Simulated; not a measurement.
Worked example: self-consistent single point of CaSi3Pt (I4mm, 5 atoms in the cell) in the unnamed code

Computed with LDA (PW92), PAW files made with PBE (plane waves; the unnamed code).

This input was run:

Unnamed-code input:
```yaml
# CaSi3Pt
crystal:
  lattice:
    - [-2.115130, 2.115130, 4.921650]
    - [2.115130, -2.115130, 4.921650]
    - [2.115130, 2.115130, -4.921650]
  atoms:
    - { symbol: Ca, position_ang: [-0.000000, 0.000000, 0.019785] }
    - { symbol: Si, position_ang: [-0.000000, 0.000000, 3.961042] }
    - { symbol: Si, position_ang: [2.115130, -0.000000, 2.572645] }
    - { symbol: Si, position_ang: [0.000000, 2.115130, 2.572645] }
    - { symbol: Pt, position_ang: [-0.000000, 0.000000, 6.341743] }
basis:
  ecutwfc: 30.9 Ry
kpoints:
  mp_grid: { grid: [9, 9, 9] }
hamiltonian:
  xc: lda
  pseudopotentials: { paw: { folder: ./paw }, kind: paw }
scf:
  occupations: { method: fermi_dirac, width: 0.01 Ry }
output:
  forces: true
  eigenvalues: true
  stress: true
```

Log, with long lists cut:

```
WARN dft: RAYON_NUM_THREADS=1 ignored (pool sized by the plan → 1); use --threads N
Pseudopotentials: kind: paw
Pseudopotential: Ca, paw, valence charge 10
Pseudopotential: Si, paw, valence charge 4
Pseudopotential: Pt, paw, valence charge 18
Crystal: 5 atoms, lattice volume = 88.073 Å³
Basis set: ecut = 420.4159175005146 eV, 1697 PW (Γ)
Bands: 25, of which v1, the nominal top of the filled ones, is band 20 counted from 1 (19 counted from 0)
Symmetry: 8 space group operations
Space group: I4mm (ITA 107), of the structure as read, at distance tolerance 4.4e-5 Å
k-points: 75 of 729 (time reversal used)
PAW frozen core: Ca, regenerated for the run's functional, and the local potential with it
PAW frozen core: Si, regenerated for the run's functional, and the local potential with it
PAW frozen core: Pt, regenerated for the run's functional, and the local potential with it
Initial density: superposition of atomic densities (chi_scale 0.1, normalization cell, long waves kept (reshape's long-wave potential 0.00 eV rms))
Initial wavefunctions: pseudopotential atomic-orbital guess
Eigensolver: davidson
Functional: x = slater, c = lda
SCF iter   1: F=—  HF=-15856.373243 eV  |F-HF|=—  |Δ(HF+E_count)|=         —  Δρ=1.74e-1  dr2=5.64e1  ethr=3.10e-3  ⟨swp⟩=8.3  Hψ=10708  notcnv=0
all-band conjugate gradients solve this SCF's bands
preconditioner: auto → Kerker (q_TF=auto, 2.392 Å⁻¹)
SCF iter   2: F=—  HF=-15848.927017 eV  |F-HF|=—  |Δ(HF+E_count)|=    7.45e0  Δρ=4.47e-2  dr2=2.23e0  ethr=3.10e-3  ⟨swp⟩=4.0  Hψ=5627  notcnv=0
SCF iter   3: F=—  HF=-15848.619744 eV  |F-HF|=—  |Δ(HF+E_count)|=   3.07e-1  Δρ=1.74e-2  dr2=3.59e-1  ethr=3.10e-3  ⟨swp⟩=2.0  Hψ=3465  notcnv=0
SCF iter   4: F=—  HF=-15848.569133 eV  |F-HF|=—  |Δ(HF+E_count)|=   5.06e-2  Δρ=5.59e-3  dr2=6.39e-2  ethr=8.97e-4  ⟨swp⟩=2.7  Hψ=3032  notcnv=0
SCF iter   5: F=—  HF=-15848.555544 eV  |F-HF|=—  |Δ(HF+E_count)|=   1.36e-2  Δρ=1.56e-3  dr2=5.70e-3  ethr=1.60e-4  ⟨swp⟩=1.7  Hψ=2531  notcnv=0
SCF iter   6: F=—  HF=-15848.554436 eV  |F-HF|=—  |Δ(HF+E_count)|=   1.11e-3  Δρ=2.91e-4  dr2=1.20e-4  ethr=1.42e-5  ⟨swp⟩=2.1  Hψ=2577  notcnv=0
SCF iter   7: F=—  HF=-15848.554410 eV  |F-HF|=—  |Δ(HF+E_count)|=   2.62e-5  Δρ=4.82e-5  dr2=4.10e-6  ethr=3.00e-7  ⟨swp⟩=2.1  Hψ=3076  notcnv=0
SCF iter   8: F=—  HF=-15848.554409 eV  |F-HF|=—  |Δ(HF+E_count)|=   9.63e-7  Δρ=1.16e-5  dr2=2.52e-7  ethr=1.02e-8  ⟨swp⟩=2.2  Hψ=2371  notcnv=0
SCF iter   9: F=-15848.554409 eV  HF=-15848.554409 eV  |F-HF|=2.98e-9  |Δ(HF+E_count)|=   4.49e-8  Δρ=2.29e-6  dr2=5.52e-9  ethr=2.50e-10  ⟨swp⟩=7.6  Hψ=9406  notcnv=0
SCF 1 converged in 9 iterations: F = -15848.554409 eV  dr2 = 5.52e-9
SCF converged after 9 iterations
Free energy (F): -15848.554409 eV
Harris-Foulkes:  -15848.554409 eV  (|F-HF|=2.98e-9)
Internal energy: -15848.466475 eV  (E = F + TS)
E sigma→0 (E₀):  -15848.510442 eV
Entropy (-TS):   -0.087933 eV (-17.587 meV/atom)
Fermi energy:    11.434829 eV
--- Per-component energies (eV) ---
  E_band       = -393.627727
  E_kinetic    = 977.371146
  E_local      = -3408.721444  (includes V_loc(G=0)·N_el)
  E_nonlocal   = 372.574637
  E_hartree    = 1323.673908
  E_xc         = -529.454973
  E_vxc        = -578.679271  (∫ρ·V_xc dr)
  E_paw        = -11484.082296  (= ΣΔE_a)
  E_vpaw       = -403.523852  (= ΣTr[D̂ρ^β])
  E_aug_tail   = 0.001235  (compensation charges beyond the density's cutoff)
  E_ewald      = -3100.828756
  E_core_change = 1.000067  (= ΣΔE_core)
  E_smearing   = -0.087933  (= −TS)
  E_closure    = -0.000000  (closes the sum)
  Σ components = -15848.554409   (vs F -15848.554409, Δ=0.00e0)
--- Forces (eV/Å), atoms counted from 1 ---
  atom   1  Ca    -0.00000000    -0.00000000    -0.03339266
  atom   2  Si    -0.00000000    -0.00000000     0.08574386
  atom   3  Si    -0.00000000     0.00000000    -0.05066095
  atom   4  Si     0.00000000     0.00000000    -0.05066095
  atom   5  Pt     0.00000000     0.00000000     0.04897131
  max |Σ_I F_I| component: 5.96e-7 eV/Å
--- Stress (GPa, compression-positive) ---
       -3.748436      -0.000000      -0.000000
       -0.000000      -3.748436       0.000000
       -0.000000      -0.000000      -4.651830
  P = ⅓ Tr σ = -4.0496 GPa (-40.496 kbar)
  The stress holds the Pulay correction. Without it, at fixed plane waves, as pw.x and ABINIT print it: P = -4.0665 GPa
--- Band table (eV; the first three rows and the last of 75) ---
  k-point 0: bands = ["-88.1166", "-42.1889", "-42.1624", "-42.1624", "-29.0564", "-10.4024", "-10.3143", "-10.3143", "-0.7757", "4.4107", "4.4870", "5.6483", "5.6483", "6.9204", "7.3484", "7.9152", "8.4668", "9.2730", "9.2730", "11.6637", [...]
  k-point 1: bands = ["-88.1166", "-42.1889", "-42.1626", "-42.1625", "-29.0559", "-10.4009", "-10.3208", "-10.3191", "-0.5777", "4.1636", "4.4486", "5.4607", "5.7497", "7.1276", "7.1791", "7.6886", "8.3759", "9.4150", "9.8884", "10.7841", [...]
  k-point 2: bands = ["-88.1166", "-42.1888", "-42.1629", "-42.1629", "-29.0547", "-10.3977", "-10.3354", "-10.3314", "-0.0050", "3.5542", "4.4180", "5.2378", "5.9978", "6.6966", "7.2955", "7.5056", "8.2894", "9.1838", "9.7617", "9.9052", "11.7610", [...]
  k-point 74: bands = ["-88.1166", "-42.1889", "-42.1626", "-42.1624", "-29.0560", "-10.4128", "-10.3209", "-10.3143", "-0.1131", "2.9102", "4.1851", "5.8821", "6.0124", "6.0918", "7.2897", "7.7607", "8.2864", "9.4234", "11.0574", "12.4539", [...]
```

The run converged in 9 iterations.

The starting cell comes from a database of computed structures (which also holds hypothetical and non-ambient phases and stackings), without a prior relaxation at this level. Spin-orbit coupling is off. Spin polarisation is off. With a pressure of about -4 GPa the cell is away from its equilibrium volume at this level. The unnamed code's pressure includes its estimate of the finite-basis (Pulay) stress.
